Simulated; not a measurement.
InS on GaSe (the planes next to the gap being Se below and S above; facing atoms over hollows or bridges; InS a predicted or substrate-bound sheet, here free; layers strained to one cell; atoms relaxed with PBE without a dispersion term, which leaves the layers too far apart), space group P3m1.

```yaml
crystal:
  lattice:
    - [3.77091, 0.00000, 0.00000]
    - [-1.88546, 3.26571, 0.00000]
    - [0.00000, 0.00000, 31.10000]
  atoms:
    - { symbol: Se, position: [0.66667, 0.33333, 0.26937] }
    - { symbol: Ga, position: [0.33333, 0.66667, 0.30768] }
    - { symbol: Ga, position: [0.33333, 0.66667, 0.38699] }
    - { symbol: Se, position: [0.66667, 0.33333, 0.42529] }
    - { symbol: S, position: [0.00000, 0.00000, 0.56035] }
    - { symbol: In, position: [0.66667, 0.33333, 0.60094] }
    - { symbol: In, position: [0.66667, 0.33333, 0.69154] }
    - { symbol: S, position: [0.00000, 0.00000, 0.73212] }
```

The numbers are results of PBE (plane waves to 420 eV, PAW), not measurements. Scalar-relativistic, without spin–orbit coupling; PBE gaps are too small against experiment. Its k-point mesh 9×9×1, Fermi–Dirac width 0.01 eV. A dipole correction is on.

Task: List the levels next to the gap at Γ of this cell's own (folded) zone, from the top of the valence band (the table ends after a fixed count of bands, which can cut a degenerate set).

Result: 
```tsv
band	E − E_v (eV)
v4	-0.482
v3	-0.364
v2	-0.364
v1	-0.088
c1	1.524
c2	2.096
c3	3.048
c4	3.116
```
